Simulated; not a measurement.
# Effect of tensor shear ε_xy = +0.38 % on CdTe

Base system: CdTe in the rock salt structure (space group Fm-3m, No. 225; a = 6.000 Å; relaxed with 0.1 eV smearing). Axes: x, y, z lie along the cube axes.

Perturbation: a pure shear with ε_xy = ε_yx = 0.0038, atoms relaxed at fixed cell.

Level of theory: PBEsol (plane waves to 420 eV, PAW, no spin-orbit coupling). k-mesh 17×17×17 (Γ-centred); smearing 0.1 eV (Fermi–Dirac).

```json
[
 {"quantity": "volume per atom", "base": "27.01 Å³", "changed": "27.01 Å³", "shift": "0.00 Å³"},
 {"quantity": "space group", "base": "Fm-3m (No. 225)", "changed": "Immm (No. 71)", "shift": "–"},
 {"quantity": "shortest interatomic distance", "base": "3.000 Å", "changed": "3.000 Å", "shift": "0.000 Å"},
 {"quantity": "energy relative to the base (free energy F)", "base": "0 meV/atom", "changed": "+0.1 meV/atom", "shift": "+0.1 meV/atom"},
 {"quantity": "pressure (mean of the normal stresses, compression positive)", "base": "0.0 GPa", "changed": "0.0 GPa", "shift": "0.0 GPa"},
 {"quantity": "band gap", "base": "zero", "changed": "zero", "shift": "–"},
 {"quantity": "stress (xx, yy, zz, yz, xz, xy; compression positive)", "base": "–", "changed": "(0.0, 0.0, 0.0, 0.0, 0.0, -0.1) GPa", "shift": "–"}
]
```

The cells carry an imposed strain or load. No phonon test of stability was made. All final runs are without spin polarisation. This is not the structure that CdTe has at room temperature and ambient pressure.

The program is a code for electronic structure.
